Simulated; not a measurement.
## Response to strain in HfN

Start from HfN in the rock salt structure (space group Fm-3m, No. 225; relaxed with 0.1 eV smearing).

```xyz
2
Lattice="0.0000 2.2741 2.2741 2.2741 0.0000 2.2741 2.2741 2.2741 0.0000" Properties=species:S:1:pos:R:3 pbc="T T T"
N      0.0000     0.0000     0.0000
Hf     2.2741     2.2741     2.2741
```

Cartesian axes are those of the cell as printed.

Strains are applied to the cell and any free atomic positions relax; under biaxial strain the out-of-plane vector relaxes too; under stress the whole cell relaxes.

Level of theory: DFT with PBE, PAW potentials and a 420 eV plane-wave cutoff, without spin-orbit coupling, earlier PAW set.

Notes on the quantities. energy relative to the base: free energy F; pressure: mean of the normal stresses, compression positive.

```csv
change,energy relative to the base,volume per atom,space group,pressure
base,0 meV/atom,11.76 Å³,Fm-3m (No. 225),0.0 GPa
"biaxial strain −3.57 %, plane normal [001], relaxed out of plane",+69 meV/atom,11.09 Å³,I4/mmm (No. 139),19.2 GPa
"biaxial strain −0.75 %, plane normal [001], relaxed out of plane",…,11.62 Å³,I4/mmm (No. 139),3.3 GPa
isotropic strain −5.99 %,+0.381 eV/atom,9.77 Å³,Fm-3m (No. 225),72.2 GPa
isotropic strain −3.93 %,+153 meV/atom,10.43 Å³,Fm-3m (No. 225),…
isotropic strain +0.33 %,+0.9 meV/atom,11.88 Å³,Fm-3m (No. 225),-2.5 GPa
uniaxial strain ε_zz = +2.24 %,…,12.02 Å³,I4/mmm (No. 139),-5.3 GPa
"uniaxial stress, 0.5 GPa tension along x",0.0 meV/atom,11.77 Å³,I4/mmm (No. 139),–
tensor shear ε_xz = −1.37 %,…,11.76 Å³,Immm (No. 71),0.1 GPa
tensor shear ε_xz = −0.87 %,+1.3 meV/atom,11.76 Å³,Immm (No. 71),0.0 GPa
```

Problem. Some entries are withheld; estimate them.

Solution. 
- biaxial strain −0.75 %, plane normal [001], relaxed out of plane, energy relative to the base: +2.7 meV/atom
- isotropic strain −3.93 %, pressure: 40.9 GPa
- uniaxial strain ε_zz = +2.24 %, energy relative to the base: +9.6 meV/atom
- tensor shear ε_xz = −1.37 %, energy relative to the base: +3.2 meV/atom

Beyond what the load breaks, stability against distortions was not tested. All final runs are without spin polarisation. An odd electron count without spin: HfN.
